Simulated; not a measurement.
Input and output of a self-consistent single point for FeGe₂ (I4, 6 atoms in the cell) (unnamed code).

Method: LDA (PW92), default PAW files made with PBE (plane waves; the unnamed code).

The change in words: lattice scaled by 0.98; kpoints.mp_grid.grid: 5 5 5 → 8 8 8. Reference geometry:
```yaml
crystal:
  lattice:
    - [-2.94476, 2.94476, 2.43915]
    - [2.94476, -2.94476, 2.43915]
    - [2.94476, 2.94476, -2.43915]
  atoms:
    - { symbol: Fe, position: [0.76025, 0.76025, 0.00000], spin: 4.0 }
    - { symbol: Fe, position: [0.25000, 0.25000, 0.00000], spin: 4.0 }
    - { symbol: Ge, position: [0.15489, 0.65489, 0.80978] }
    - { symbol: Ge, position: [0.84511, 0.34511, 0.19022] }
    - { symbol: Ge, position: [0.65489, 0.84511, 0.50000] }
    - { symbol: Ge, position: [0.34511, 0.15489, 0.50000] }
```
(The spins are starting values, not results.)

Reference input (self-consistent single point, DFT, LDA (PW92), plane waves, default PAW files made with PBE): basis.ecutwfc = 30.9 Ry; kpoints.mp_grid.grid = 5 5 5; hamiltonian.xc = lda; hamiltonian.pseudopotentials = {kind: paw} (the program's default PAW files); magnetization.spin_polarized = true; scf.occupations.method = gaussian; scf.occupations.width = 0.0073 Ry. This run's input differs from it in these lines:

Unnamed-code input:
```diff
@@ -3,5 +3,5 @@
   lattice:
-    - [-2.944757, 2.944757, 2.439148]
-    - [2.944757, -2.944757, 2.439148]
-    - [2.944757, 2.944757, -2.439148]
+    - [-2.885862, 2.885862, 2.390365]
+    - [2.885862, -2.885862, 2.390365]
+    - [2.885862, 2.885862, -2.390365]
   atoms:
@@ -17,3 +17,3 @@
   mp_grid:
-    grid: [5, 5, 5]
+    grid: [8, 8, 8]
 hamiltonian:
```

Output (repeated stretches shortened):

```
SCF iter   1: F=—  HF=-25704.062048 eV  |F-HF|=—  |Δ(HF+E_count)|=         —  Δρ=1.71e-1 (↑1.71e-1 ↓1.24e-1)  dr2=2.41e0  dr2_m=1.54e1  M=2.557 μB ∫|m|=3.105 μB  β_m=0.30  ethr=2.72e-3  ⟨swp⟩=1.3  Hψ=39969  notcnv=0
Mixer restart at iter 1: flushing history
all-band conjugate gradients solve this SCF's bands
preconditioner: auto → Kerker (q_TF=auto, 2.774 Å⁻¹)
spin=Collinear: Kerker preconditioning applied to the charge; magnetization (m = ρ↑ − ρ↓) channel mixes plain (no charge-response kernel on spin).
   [... lines left out ...]
SCF iter  12: F=—  HF=-25703.798333 eV  |F-HF|=—  |Δ(HF+E_count)|=   7.52e-7  Δρ=5.62e-6 (↑2.24e-6 ↓5.62e-6)  dr2=3.80e-8  dr2_m=6.40e-9  M=2.002 μB ∫|m|=2.371 μB  β_m=0.91  ethr=2.46e-9  ⟨swp⟩=2.0  Hψ=10864  notcnv=0  defer=969
SCF iter  13: F=-25703.798333 eV  HF=-25703.798333 eV  |F-HF|=3.17e-8  |Δ(HF+E_count)|=   1.41e-9  Δρ=3.81e-6 (↑2.79e-6 ↓3.81e-6)  dr2=3.48e-8  dr2_m=2.22e-10  M=2.002 μB ∫|m|=2.371 μB  ethr=4.32e-11  ⟨swp⟩=7.5  Hψ=35708  notcnv=0
SCF 1 converged in 13 iterations: F = -25703.798333 eV  dr2 = 3.48e-8
Magnetization: 2.0016 μB (45.0008 up, 42.9992 down)
Absolute magnetization: 2.3734 μB (∫|ρ↑−ρ↓|, with the PAW one-centre terms)
Spin contamination: 0.0564 ħ² per cell (⟨S²⟩ above its minimum at these occupations)
Per-site moments (μB) at R_I (Å): [(1.0603264871997242, 0.965814010519875), (1.0580533352059611, 0.965814010519875), (-0.024652685543026142, 1.0171725259211881), (-0.024652685543025857, 1.0171725259211881), (-0.02465268554302593, [...]
Free energy (F): -25703.798333 eV
Internal energy: -25703.784283 eV  (E = F + TS)
E sigma→0 (E₀):  -25703.791308 eV
Entropy (-TS):   -0.014050 eV (-2.342 meV/atom)
Fermi energy:    16.215411 eV
--- Forces (eV/Å), atoms counted from 1 ---
  atom   1  Fe     0.00000000    -0.00000000    -0.55730048
   [... lines left out ...]
  atom   6  Ge     0.26888061    -0.09717673     0.05096515
--- Stress (GPa, compression-positive) ---
       -0.431501       0.000000      -0.000000
       -0.000000      -0.431501      -0.000000
       -0.000000      -0.000000       3.643420
  P = ⅓ Tr σ = 0.9268 GPa (9.268 kbar)
  The stress holds the Pulay correction. Without it, at fixed plane waves, as pw.x and ABINIT print it: P = 0.8363 GPa
```

The run converged in 13 iterations. Against the reference run the free energy drops by 13.8 meV/atom, the pressure goes from -8.15 to 0.93 GPa, the largest force goes from 0.417 to 0.557 eV/Å and the size of the net moment hardly changes (0.34 to 0.33 μB/atom).

The starting cell comes from a database of computed structures (which also holds hypothetical and non-ambient phases and stackings), without a prior relaxation at this level. Its lattice was rescaled by up to half a per cent. One Fe atom was moved a little off its site on purpose, which lowers the symmetry from I4/mcm to I4. For this run, on top of that: lattice scaled by 0.98. The magnetic order is ferromagnetic, as reached from the typed start; real FeGe₂ is an antiferromagnet at low temperature, and that order was not run here. The unnamed code's pressure includes its estimate of the finite-basis (Pulay) stress.

Cost on one core of a shared machine: roughly 2 min.
